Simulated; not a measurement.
# Stacking variants in SnS2

The reference is SnS2 in the CdI2 type structure (space group P-3m1, No. 164; a = 3.6695 Å, c = 5.8076 Å; layered, stacked along the Cartesian z axis).

Each stacking's cell and atoms are relaxed with its starting symmetry kept, so the layers could not slide sideways and a stacking high in energy need not be a minimum; a/√3 is a third of the long diagonal of a hexagonal layer's cell, and shifts in brackets are in units of the in-plane vectors.

All numbers come from DFT with PBE-D3(BJ), PAW potentials and a 420 eV plane-wave cutoff, scalar-relativistic without spin-orbit coupling, earlier PAW set.

Notes on the quantities. gap character: in this cell's own zone, which can be folded; energy relative to the base: σ→0.

```json
[
 {"case": "base", "gap character": "–", "band gap": "1.27 eV", "volume per atom": "22.57 Å³", "energy relative to the base": "0 meV/atom"},
 {"case": "two layers a cell, second shifted by a/√3 one way, start P-3m1", "gap character": "indirect, K–Γ (53 % along) → L", "band gap": "1.17 eV", "volume per atom": "24.20 Å³", "energy relative to the base": "+18 meV/atom"},
 {"case": "one layer a cell, next layer shifted by a/√3 one way, start R-3m", "gap character": "indirect, Γ–S₀ (40 % along) → F", "band gap": "0.94 eV", "volume per atom": "22.96 Å³", "energy relative to the base": "+5 meV/atom"},
 {"case": "two layers a cell, second turned by 180° and shifted by a/√3 one way, start P6_3mc", "gap character": "indirect, K–Γ (87 % along) → M", "band gap": "1.07 eV", "volume per atom": "22.63 Å³", "energy relative to the base": "+1 meV/atom"},
 {"case": "one layer a cell, next layer shifted by a/√3 the other way, start R-3m", "gap character": "indirect, Γ–S₀ (60 % along) → L", "band gap": "1.40 eV", "volume per atom": "25.40 Å³", "energy relative to the base": "+30 meV/atom"},
 {"case": "two layers a cell, second turned by 180° and not shifted, start P6_3/mmc", "gap character": "indirect, K–Γ (40 % along) → M", "band gap": "1.30 eV", "volume per atom": "25.50 Å³", "energy relative to the base": "+31 meV/atom"}
]
```

No phonon test of stability was made. Labels are those of the standard path for the cell's own space group.
